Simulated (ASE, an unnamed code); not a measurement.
One thermal frame of Al3Sc (Cu3Au type, fully ordered), cell Sc27Al81, begun in the crystal structure [in the CHGNet run: it stayed crystalline; mean temperature 308 K (target 300 K); density 2.91 g/cm³, volume +4 % from the start crystal's], 300 K, computed in the unnamed code (plane waves, PAW) at several levels on the same positions and k-sampling (one point, (1/4, 1/4, 1/4)); no spin polarisation or spin-orbit coupling.

The frame comes from MD with CHGNet (ASE). The base level is PBE (cutoff 420 eV), whose static pressure on this k-sampling is -1.0 GPa. On the run's last frame a denser k-mesh moved the forces by 0.026 eV/Å rms, the static pressure by 0.01 GPa and the free energy by -3 meV/atom, which is about how far such values are converged. CHGNet's forces on these frames are only 0.51 times the DFT ones, so the atoms are displaced more than DFT's own dynamics would at this temperature. That check is the base level's. Differences between levels on one k-sampling err less than the absolute values. Cutoffs of the other levels: 500 eV for r2SCAN, the files' default (420 eV for most) otherwise. Volume per atom 17.99 Å³.

| level | static pressure less the base's (GPa) | rms force change from the base (eV/Å) | cost |
|---|---|---|---|
| PBE | 0 | 0 | (base) |
| r2SCAN | -1.3 | 0.04 | about 5 core-minutes (a rough figure) |
| PBEsol | -2.1 | 0.01 | around 2.1 core-minutes (rough) |
| LDA | -4.4 | 0.05 | roughly 2.1 core-minutes |

The unnamed code is an electronic-structure program.
